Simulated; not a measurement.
Take TiB₂ (space group P6/mmm, No. 191; a = 3.032 Å, c = 3.224 Å) as the base. Axes: x lies along a and z along c of the hexagonal cell.

Structures relaxed with plane-wave PAW DFT at the PBE level (unnamed code 420 eV), spin-orbit coupling left out.

Base:

Simulated powder pattern, Cu Kα1, λ = 1.54056 Å (kinematic, ideal powder, no thermal factors, no anomalous dispersion; the 8 strongest lines at most, above 2 %, up to 2θ = 90°):

| 2θ (°) | I/Imax (%) | hkl |
|---|---|---|
| 27.64 | 20 | (001) |
| 34.12 | 57 | (100) |
| 44.46 | 100 | (101) |
| 57.08 | 9.2 | (002) |
| 61.08 | 22 | (110) |
| 68.20 | 13 | (102) |
| 78.61 | 15 | (201) |
| 88.45 | 15 | (112) |

After one change:

Simulated powder pattern, Cu Kα1, λ = 1.54056 Å (kinematic, ideal powder, no thermal factors, no anomalous dispersion; the 8 strongest lines at most, above 2 %, up to 2θ = 90°):

```json
[
 {"2θ (°)": "27.67", "I/Imax (%)": "51"},
 {"2θ (°)": "33.67", "I/Imax (%)": "51"},
 {"2θ (°)": "33.97", "I/Imax (%)": "100"},
 {"2θ (°)": "44.01", "I/Imax (%)": "45"},
 {"2θ (°)": "44.19", "I/Imax (%)": "44"},
 {"2θ (°)": "44.24", "I/Imax (%)": "44"},
 {"2θ (°)": "44.30", "I/Imax (%)": "44"},
 {"2θ (°)": "44.42", "I/Imax (%)": "43"}
]
```

### Question
Name the change that was made.
(A) biaxial strain +2.07 %, plane normal [001], relaxed out of plane
(B) tensor shear ε_yz = +0.79 %
(C) strain tensor (xx, yy, zz, yz, xz, xy) = (+0.99, +0.44, −0.10, −0.38, +0.07, −0.50) %
(D) tensor shear ε_yz = −0.99 %

### Answer
C, strain tensor (xx, yy, zz, yz, xz, xy) = (+0.99, +0.44, −0.10, −0.38, +0.07, −0.50) %. Its volume per atom is 8.67 Å³ against 8.56 Å³, and its space group is P-1 (No. 2).

Whether these cells are dynamically stable was not tested. The final runs are not spin-polarised.
